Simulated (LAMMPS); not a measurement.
System: a symmetric tilt boundary about [001] in Ni (fcc), boundary plane (740) of one grain on (7-40) of the other.

Computed with classical force field (static), pair style eam, the elements' _smf7.eam files (smf7) (LAMMPS).

Starting crystal:

```
Ni
1.0
    3.52000     0.00000     0.00000
    0.00000     3.52000     0.00000
    0.00000     0.00000     3.52000
Ni
4
Direct
  0.00000   0.00000   0.00000
  0.00000   0.50000   0.50000
  0.50000   0.00000   0.50000
  0.50000   0.50000   0.00000
```

Task: Give the excess volume as this potential yields it, and the disorientation (full cubic symmetry), which follows from the geometry alone.

Result: excess volume: 0.33 Å; disorientation (full cubic symmetry): 30.51 °.
